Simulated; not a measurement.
The reference is PbI₂ in the CdI2 type structure (space group P-3m1, No. 164; a = 4.5593 Å, c = 6.9727 Å).

One thing is altered: an isotropic linear strain of −4.84 %, atoms relaxed at fixed cell.

Levels (PAW, earlier PAW set): PBE-D3(BJ) (420 eV, scalar-relativistic without spin-orbit coupling); r2SCAN (500 eV, no SOC); HSE06 (420 eV, no spin-orbit coupling); PBE+SOC (420 eV, with spin-orbit coupling); HSE06+SOC (420 eV, spin-orbit coupling included).

One geometry, relaxed with PBE-D3(BJ), under each level:

| level | band gap | lowest conduction level above the VBM at special points | electron mass | hole mass |
|---|---|---|---|---|
| PBE-D3(BJ) | 1.90 eV | A 1.90 eV; M 2.21 eV; L 2.23 eV; Γ 2.33 eV | 0.60 mₑ along k, 0.20 mₑ across (at A) | 0.35 mₑ along k, 0.28 mₑ across (at A) |
| r2SCAN | ? | ? | ? | ? |
| HSE06 | 2.53 eV | A 2.53 eV; M 2.83 eV; L 2.83 eV; Γ 2.94 eV | – | – |
| PBE+SOC | 1.06 eV | A 1.06 eV; M 1.71 eV; L 1.89 eV; Γ 1.42 eV | 0.70 mₑ along k, 0.15 mₑ across (at A) | 0.36 mₑ along k, 0.18 mₑ across (at A) |
| HSE06+SOC | 1.59 eV | A 1.59 eV; M 2.28 eV; L 2.46 eV; Γ 1.96 eV | – | – |

Question: Give the withheld r2SCAN results.

Answer: 
- r2SCAN, band gap: 2.30 eV
- r2SCAN, lowest conduction level above the VBM at special points: A 2.30 eV; M 2.57 eV; L 2.54 eV; Γ 2.67 eV
- r2SCAN, electron mass: 0.73 mₑ along k, 0.21 mₑ across (at A)
- r2SCAN, hole mass: 0.37 mₑ along k, 0.28 mₑ across (at A)

Single points use the geometry relaxed with PBE-D3(BJ). HSE06 gaps are upper bounds (no full band path). The spin-orbit shifts are approximate. With I and Pb present, leaving out spin-orbit coupling can change the band edges. Effective masses come from finite differences of ±0.01 Å⁻¹. Along k means along the line from Γ to the band edge. Stability against distortions was not tested.
